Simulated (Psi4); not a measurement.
Psi4 1.11, PBE/def2-svp: B(F)3(NH3) (FB(F)F.N), 8 atoms. The geometry is a generated start, not checked to be a minimum at this level.

| Property | Value |
|---|---|
| task | energy |
| method | pbe |
| basis | def2-svp |
| memory | 3 GB |
| maxiter | 100 |
| keys of the molecule block | symmetry c1 |
| scf_type | df (default) |
| e_convergence | 1e-06 (default) |
| d_convergence | 1e-06 (default) |
| dft_radial_points | 75 (default) |
| dft_spherical_points | 302 (default) |
| basis functions | 85 |
| grid points | 172893 |

```xyz
8

B     -0.1077     0.5228     0.6682
F      1.1515     0.8544     1.0382
F     -0.7668    -0.2282     1.5766
F     -0.8269     1.5502     0.1720
N      0.1082    -0.5278    -0.6749
H     -0.5192    -0.2292    -1.4176
H     -0.1160    -1.4753    -0.3824
H      1.0769    -0.4669    -0.9801
```

With the defaults (diis = true, scf_initial_accelerator = adiis, damping_percentage = 0, diis_max_vecs = 10, soscf = false, soscf_start_convergence = 0.01, guess = auto, which took SAD, level_shift = 0, level_shift_cutoff = 0.01) it converges in 8 SCF iterations. One run each on 2 threads, with these changes:
- diis = false, scf_initial_accelerator = none, damping_percentage = 60
- scf_initial_accelerator = none
- guess = gwh
- guess = sadno
- soscf = true, soscf_start_convergence = 0.1
- level_shift = 0.5, level_shift_cutoff = 0.001
- guess = core
- guess = sap
- diis_max_vecs = 20

Question: Name the settings that don't reach the solution of the defaults.

Answer: No convergence: diis = false, scf_initial_accelerator = none, damping_percentage = 60 (the run ends without SCF convergence in 100 iterations). The rest reach the solution of the defaults.

| setting | SCF iterations | JK calls | end |
|---|---|---|---|
| soscf = true, soscf_start_convergence = 0.1 | 5 | 16 | same solution |
| the defaults | 8 | 9 | same solution |
| diis_max_vecs = 20 | 8 | 9 | same solution |
| scf_initial_accelerator = none | 8 | 9 | same solution |
| level_shift = 0.5, level_shift_cutoff = 0.001 | 8 | 9 | same solution |
| guess = sap | 9 | 9 | same solution |
| guess = sadno | 10 | 10 | same solution |
| guess = gwh | 10 | 10 | same solution |
| guess = core | 11 | 11 | same solution |
| diis = false, scf_initial_accelerator = none, damping_percentage = 60 | 100 | 101 | no convergence |

An SOSCF iteration holds several JK calls; a Hückel guess adds calls on atoms.
